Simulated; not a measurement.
TeO2 (Pbca, No. 61), treated with PBE (plane waves, PAW).

Numerical settings: plane-wave cutoff 520 eV, 6×6×4 k mesh (along the axes of the cell as run), Fermi–Dirac smearing 0.01 eV, scalar-relativistic PAW data made under PBE.

On both sides of the equilibrium volume: at 16.419 Å³/atom the pressure is 0.38 GPa and the direct gap at Γ 2.263 eV; at 17.090 Å³/atom they are -0.27 GPa and 2.358 eV. The fitted bulk modulus is 16.1 GPa.

Question: Work out the volume deformation potential of this gap and its pressure coefficient, in two ways.

Answer: a_V = dE_g/d ln V = (2.358 − 2.263)/ln(17.090/16.419) = 2.37 eV. Since dP = −B d ln V, dE_g/dP = −a_V/B = -147 meV/GPa. Straight from the pressures: (2.263 − 2.358)/(0.38 − (-0.27)) = -146 meV/GPa. At this level and over this range the gap at Γ narrows under pressure.

Spin–orbit coupling is not included.

Note: the volume lies 9 % above that of the published cell; the bulk modulus comes from volumes at which shape and atoms were relaxed.
